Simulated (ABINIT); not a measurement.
## Worked example: self-consistent single point of Mg₂Sn (P6_3/mmc, 6 atoms in the cell) in ABINIT

Method: PBEsol, norm-conserving pseudopotentials (PseudoDojo nc-sr-04 PBEsol standard) (plane waves; ABINIT).

This input was run:

```
# Mg2Sn, PseudoDojo nc-sr-04 PBEsol standard
pp_dirpath "./"
pseudos "Mg.upf, Sn.upf"
acell 9.5590281800 9.5590281800 11.8559716306
rprim
         1.0000000000    0.0000000059    0.0000000000
        -0.5000000051    0.8660254008    0.0000000000
         0.0000000000    0.0000000000    1.0000000000
natom 6
ntypat 2
znucl 12 50
typat 1 1 1 1 2 2
xred
         0.0000000000    0.0000000000    0.0000000000
         0.0000000000    0.0000000000    0.5000000000
         0.6666666667    0.3333333333    0.2500000000
         0.3333333333    0.6666666667    0.7500000000
         0.6666666667    0.3333333333    0.7500000000
         0.3333333333    0.6666666667    0.2500000000
ecut 42 Ha
ixc -116133
occopt 7
tsmear 0.00367493
nband 43
kptopt 1
ngkpt 5 5 4
nshiftk 1
shiftk 0 0 0
nstep 80
toldfe 1.0e-09
prtwf 0
prtden 0
```

The program printed (abridged):

```
 Symmetries : space group P6_3/m m c (#194); Bravais hP (primitive hexag.)

 -outvars: echo values of preprocessed input variables --------
            acell      9.5590281800E+00  9.5590281800E+00  1.1855971631E+01 Bohr
             ecut      4.20000000E+01 Hartree
              ixc     -116133
         kptrlatt        5    0    0      0    5    0      0    0    4
          kptrlen      4.74238865E+01
            natom           6
            nband          43
            ngfft          60      60      72
             nkpt          15
            nstep          80
             nsym          24
           ntypat           2
           occopt           7
            rprim      1.0000000000E+00  5.9000000000E-09  0.0000000000E+00
                      -5.0000000510E-01  8.6602540080E-01  0.0000000000E+00
                       0.0000000000E+00  0.0000000000E+00  1.0000000000E+00
          spgroup         194
           toldfe      1.00000000E-09 Hartree
           tsmear      3.67493000E-03 Hartree
            typat      1  1  1  1  2  2
             xred      9.2518585385E-17  1.8503717077E-17  1.1102230246E-16
                       9.2518585385E-17  1.8503717077E-17  5.0000000000E-01
                       6.6666666667E-01  3.3333333333E-01  2.5000000000E-01
                       3.3333333333E-01  6.6666666667E-01  7.5000000000E-01
                       6.6666666667E-01  3.3333333333E-01  7.5000000000E-01
                       3.3333333333E-01  6.6666666667E-01  2.5000000000E-01
            znucl       12.00000   50.00000

== DATASET  1 ==================================================================

 Real(R)+Recip(G) space primitive vectors, cartesian coordinates (Bohr,Bohr^-1):
 R(1)=  9.5590282  0.0000001  0.0000000  G(1)=  0.1046131  0.0603984  0.0000000
 R(2)= -4.7795141  8.2783612  0.0000000  G(2)= -0.0000000  0.1207969  0.0000000
 R(3)=  0.0000000  0.0000000 11.8559716  G(3)=  0.0000000  0.0000000  0.0843457
 Unit cell volume ucvol=  9.3819965E+02 bohr^3
 Angles (23,13,12)=  9.00000000E+01  9.00000000E+01  1.20000000E+02 degrees

 getcut: wavevector=  0.0000  0.0000  0.0000  ngfft=  60  60  72
         ecut(hartree)=     42.000   => boxcut(ratio)=   2.08164

12 -116133 1 -1 1510                          pspcod,pspxc,lmax,lloc,mmax
     nproj     2     2     0     0

12 -116133 3 -1 1630                          pspcod,pspxc,lmax,lloc,mmax
     nproj     2     2     2     2

   9.97546977E+03                                ecore*ucvol(ha*bohr**3)

_setup2: Arith. and geom. avg. npw (full set) are   12194.590   12194.578

--- !BeginCycle
solver: {iscf: 7, nstep: 80, nline: 4, wfoptalg: 0, }
tolerances: {toldfe: 1.00E-09, }
...

     iter   Etot(hartree)      deltaE(h)  residm     vres2
 ETOT  1  -393.49326959491    -3.935E+02 6.162E-01 6.303E+01
 ETOT  2  -394.56678716274    -1.074E+00 1.495E-02 5.263E+01
 ETOT  3  -394.57161664623    -4.829E-03 1.192E-03 5.087E+00
 ETOT  4  -394.57199602168    -3.794E-04 1.438E-03 8.422E-02
 ETOT  5  -394.57199953981    -3.518E-06 2.046E-03 2.665E-02
 ETOT  6  -394.57200166409    -2.124E-06 5.783E-04 2.698E-04
 ETOT  7  -394.57200169023    -2.614E-08 4.266E-04 7.002E-06
 ETOT  8  -394.57200169106    -8.346E-10 4.337E-04 5.869E-08
 ETOT  9  -394.57200169106     3.183E-12 1.646E-04 3.017E-09

 At SCF step    9, etot is converged :
  for the second time, diff in etot=  3.183E-12 < toldfe=  1.000E-09

 Cartesian components of stress tensor (hartree/bohr^3)
  sigma(1 1)=  5.19563187E-05  sigma(3 2)=  0.00000000E+00
  sigma(2 2)=  5.19563196E-05  sigma(3 1)=  0.00000000E+00
  sigma(3 3)=  1.64159332E-05  sigma(2 1)= -1.25544375E-13

 ----iterations are completed or convergence reached----

 reduced coordinates (array xred) for    6 atoms
       0.000000000000      0.000000000000      0.000000000000
       0.000000000000      0.000000000000      0.500000000000
       0.666666666667      0.333333333333      0.250000000000
       0.333333333333      0.666666666667      0.750000000000
       0.666666666667      0.333333333333      0.750000000000
       0.333333333333      0.666666666667      0.250000000000
 cartesian forces (eV/Angstrom) at end:
    1      0.00000000000000     0.00000000000000    -0.00000000000000
    2      0.00000000000000     0.00000000000000    -0.00000000000000
    3      0.00000000000000     0.00000000000000    -0.00000000000000
    4     -0.00000000000000    -0.00000000000000    -0.00000000000000
    5     -0.00000000000000     0.00000000000000    -0.00000000000000
    6      0.00000000000000    -0.00000000000000     0.00000000000000
 frms,max,avg= 5.3089952E-27 1.3517335E-26   0.000E+00  0.000E+00  0.000E+00 e/A
 length scales=  9.559028180000  9.559028180000 11.855971630600 bohr
              =  5.058419849126  5.058419849126  6.273909972603 angstroms
 Fermi (or HOMO) energy (hartree) =   0.14799   Average Vxc (hartree)=  -0.35575
 Eigenvalues (hartree) for nkpt=  15  k points:
 kpt#   1, nband= 43, wtk=  0.01000, kpt=  0.0000  0.0000  0.0000 (reduced coord)
  -2.65911   -2.65906   -2.64914   -2.64914   -1.44468   -1.44456   -1.44456   -1.44449
  -1.44449   -1.44395   -1.43500   -1.43500   -1.43499   -1.43499   -1.43487   -1.43485
  -0.63112   -0.63090   -0.63090   -0.63089   -0.63089   -0.63087   -0.63050   -0.63050
  -0.62998   -0.62998   -0.20155   -0.10970   -0.01274    0.08779    0.08779    0.11756
   0.11756    0.11887    0.13186    0.19715    0.20993    0.20993    0.25698    0.25698
   0.27851    0.28024    0.28611
      occupation numbers for kpt#   1
   2.00000    2.00000    2.00000    2.00000    2.00000    2.00000    2.00000    2.00000
   2.00000    2.00000    2.00000    2.00000    2.00000    2.00000    2.00000    2.00000
   2.00000    2.00000    2.00000    2.00000    2.00000    2.00000    2.00000    2.00000
   2.00000    2.00000    2.00000    2.00000    2.00000    2.00000    2.00000    2.00000
   2.00000    2.00000    2.00000    0.00000    0.00000    0.00000    0.00000    0.00000
   0.00000    0.00000    0.00000
 prteigrs : prtvol=0 or 1, do not print more k-points.

--- !EnergyTerms
comment             : Components of total free energy in Hartree
kinetic             :  2.29025869815913E+02
hartree             :  1.18700043570414E+02
xc                  : -7.48634732707193E+01
Ewald energy        : -2.09093121510476E+02
psp_core            :  1.06325660670295E+01
local_psp           : -3.18689654418798E+02
non_local_psp       : -1.50283695836960E+02
internal            : -3.94571465583595E+02
'-kT*entropy'       : -5.36107466410347E-04
total_energy        : -3.94572001691062E+02
total_energy_eV     : -1.07368501984241E+04
band_energy         : -6.83342693057138E+01
...

-Cartesian components of stress tensor (GPa)         [Pressure= -1.1801E+00 GPa]
- sigma(1 1)=  1.52860741E+00  sigma(3 2)=  0.00000000E+00
- sigma(2 2)=  1.52860744E+00  sigma(3 1)=  0.00000000E+00
- sigma(3 3)=  4.82973349E-01  sigma(2 1)= -3.69364241E-09

 Calculation completed.
```

The run converged in 9 iterations.

The starting cell comes from a database of computed structures (which also holds hypothetical and non-ambient phases and stackings), without a prior relaxation at this level.

Cost on one core of a shared machine: roughly 2 min.
